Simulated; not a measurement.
Consider this model of amorphous germanium oxide (Ge₁₈O₃₆).

```yaml
crystal:
  lattice:
    - [9.89417, 0.02200, 0.01963]
    - [0.02200, 9.08419, -0.03245]
    - [0.01963, -0.03245, 9.80812]
  atoms:
    - { symbol: Ge, position: [0.01874, 0.01763, 0.87845] }
    - { symbol: Ge, position: [0.88868, 0.98700, 0.58955] }
    - { symbol: Ge, position: [0.30814, 0.55415, 0.88160] }
    - { symbol: Ge, position: [0.81850, 0.13454, 0.09722] }
    - { symbol: Ge, position: [0.46349, 0.33119, 0.43002] }
    - { symbol: Ge, position: [0.57974, 0.44616, 0.71953] }
    - { symbol: Ge, position: [0.23978, 0.69214, 0.35475] }
    - { symbol: Ge, position: [0.46459, 0.81925, 0.04381] }
    - { symbol: Ge, position: [0.48982, 0.12584, 0.19609] }
    - { symbol: Ge, position: [0.85356, 0.33392, 0.61155] }
    - { symbol: Ge, position: [0.07357, 0.56440, 0.63046] }
    - { symbol: Ge, position: [0.54679, 0.66225, 0.32858] }
    - { symbol: Ge, position: [0.26928, 0.38409, 0.20444] }
    - { symbol: Ge, position: [0.94397, 0.70463, 0.00724] }
    - { symbol: Ge, position: [0.04623, 0.35490, 0.01791] }
    - { symbol: Ge, position: [0.98601, 0.87853, 0.27893] }
    - { symbol: Ge, position: [0.71936, 0.88567, 0.85222] }
    - { symbol: Ge, position: [0.76900, 0.63757, 0.54595] }
    - { symbol: O, position: [0.91920, 0.67357, 0.64793] }
    - { symbol: O, position: [0.27935, 0.58241, 0.20958] }
    - { symbol: O, position: [0.09889, 0.32845, 0.18978] }
    - { symbol: O, position: [0.94186, 0.04530, 0.19709] }
    - { symbol: O, position: [0.29219, 0.34412, 0.38498] }
    - { symbol: O, position: [0.65241, 0.08601, 0.12546] }
    - { symbol: O, position: [0.21740, 0.60305, 0.73080] }
    - { symbol: O, position: [0.39873, 0.96740, 0.14397] }
    - { symbol: O, position: [0.78500, 0.72654, 0.92619] }
    - { symbol: O, position: [0.73158, 0.34139, 0.74810] }
    - { symbol: O, position: [0.16267, 0.85978, 0.29975] }
    - { symbol: O, position: [0.62955, 0.62301, 0.66221] }
    - { symbol: O, position: [0.69566, 0.73401, 0.40733] }
    - { symbol: O, position: [0.80473, 0.45678, 0.48166] }
    - { symbol: O, position: [0.23029, 0.41971, 0.98445] }
    - { symbol: O, position: [0.99320, 0.53196, 0.94751] }
    - { symbol: O, position: [0.86445, 0.31058, 0.05295] }
    - { symbol: O, position: [0.84885, 0.16230, 0.52822] }
    - { symbol: O, position: [0.33104, 0.72967, 0.96009] }
    - { symbol: O, position: [0.92058, 0.87639, 0.44693] }
    - { symbol: O, position: [0.40946, 0.28261, 0.12939] }
    - { symbol: O, position: [0.55670, 0.46821, 0.34053] }
    - { symbol: O, position: [0.02964, 0.99379, 0.70015] }
    - { symbol: O, position: [0.47720, 0.34089, 0.60792] }
    - { symbol: O, position: [0.52214, 0.15433, 0.37249] }
    - { symbol: O, position: [0.55165, 0.90292, 0.90145] }
    - { symbol: O, position: [0.12271, 0.60190, 0.46094] }
    - { symbol: O, position: [0.47559, 0.48112, 0.86116] }
    - { symbol: O, position: [0.02160, 0.37905, 0.66150] }
    - { symbol: O, position: [0.09199, 0.18320, 0.92369] }
    - { symbol: O, position: [0.40314, 0.73721, 0.41789] }
    - { symbol: O, position: [0.05894, 0.84940, 0.95771] }
    - { symbol: O, position: [0.74236, 0.91435, 0.67530] }
    - { symbol: O, position: [0.92514, 0.72257, 0.18686] }
    - { symbol: O, position: [0.83262, 0.03538, 0.92316] }
    - { symbol: O, position: [0.56693, 0.71178, 0.15385] }
```

Methods: PBE, scalar-relativistic without spin-orbit coupling; r2SCAN, scalar-relativistic without spin-orbit coupling; HSE06, scalar-relativistic without spin-orbit coupling. Neutral PBE cell, which sets geometry, pressure and energy: sampling: a 2×2×2 Γ-centred mesh; Fermi-Dirac width 0.02 eV; no spin polarisation. Exact exchange is cut at the faces of this 9 Å cell, which leaves hybrid gaps a finite-size error.

Preparation: random packing, a CHGNet melt and quench, and a DFT relaxation. O atoms were pushed apart under 1.9 Å during the dynamics, to hinder bonds among them. The hot cell started wider than the set density and was brought back towards it in steps. It is the lowest in DFT energy of 2 quenches. It is a model cell: composition and starting density were chosen by hand, and all elements were melted together. No dispersion term was used. Its density started from a set value of 3.71 and ended at 3.55 g/cm³. The simulated quench (nominally 84 K/ps over its main leg) is rapid and tends to freeze in more defects than a deposited or slowly cooled glass has. Values belong to this one cell and scatter from quench to quench. Volume and shape were free in the relaxation.

Problem. Give the pressure, the energy against reference phases and the spacing of the highest filled and lowest empty levels.

Solution. 
```json
{
 "Pressure on a 2×2×2 Γ-centred mesh": "-0.02 GPa",
 "Largest force and stress component on that mesh (the relaxation ran on the zone centre alone)": "0.06 eV/Å and 0.1 GPa",
 "Energy relative to quartz-type GeO2 (lowest mix at this level among the phases computed, not always the ambient ones)": "0.094 eV/atom",
 "Level gap on a 2×2×2 Γ-centred mesh (PBE)": "2.43 eV",
 "Level gap at the zone centre (PBE)": "2.43 eV",
 "Level gap at the zone centre (r2SCAN)": "3.01 eV",
 "Level gap at the zone centre (HSE06)": "4.22 eV",
 "Distance between the nearest levels spread over more than a fifth of the atoms or a third of the atoms of their main element (six at least) (PBE, zone centre)": "2.90 eV"
}
```

Problem. At PBE and the zone centre, how localised are the states just below and above the Fermi level (participation number: the atoms over which a state spreads)?

Solution. The highest filled state is spread over 5.0 atoms' worth, largest on O33, with weights by element (charge in smoothed Voronoi cells) O 0.96, Ge 0.04. The lowest empty state is spread over 47.6 atoms' worth, largest on Ge1, with weights by element (charge in smoothed Voronoi cells) O 0.62, Ge 0.38.

At PBE the levels at the filled edge of the gap are localised (band-tail or defect states), and the nearest spread-out levels lie 2.9 eV apart at the zone centre.

Neighbours within Ge-Ge 2.81 Å, Ge-O 2.34 Å, O-O 1.58 Å count as bonded. Two cations that share two anions don't count as bonded, nor two that share one unless they lie closer than Ge-Ge 2.57 Å.

Added carriers, by PBE, scalar-relativistic without spin-orbit coupling run with an electronic-structure code on the zone centre alone. Charged cells keep the cell fixed and stand in a uniform background, with no image correction, at a width of 0.01 eV; where the count is odd the moment is locked at 1 μB, unless the neutral cell bore moments. Each starts from the undistorted neutral geometry alone. PBE's self-interaction favours spread-out carriers, so it can miss traps that a hybrid finds.

Problem. What happens at PBE when the cell takes an extra electron and the atoms relax?

Solution. Relaxation lowers the charged cell by 0.04 eV. The largest moves are O25 0.08 Å, O41 0.07 Å, O50 0.07 Å, O36 0.07 Å. The level that holds the added charge spreads over 47.1 atoms' worth, most on Ge1 (weight 0.04): a carrier spread over the cell. No bond crosses its cut-off with a change of over 0.15 Å. Made neutral again at that geometry, the cell lies +0.05 eV from the neutral start.

Problem. What happens at PBE when the cell takes a hole and the atoms relax?

Solution. Relaxation lowers the charged cell by 0.34 eV. The largest moves are O24 0.38 Å, Ge13 0.27 Å, O39 0.24 Å, O42 0.23 Å. The level that was emptied spreads over 2.8 atoms' worth, most on O33 (weight 0.52): a localised (trapped) carrier, which neighbours of that atom can share. Bonds broken: Ge13-O33. Made neutral again at that geometry, the cell lies +1.01 eV from the neutral start.
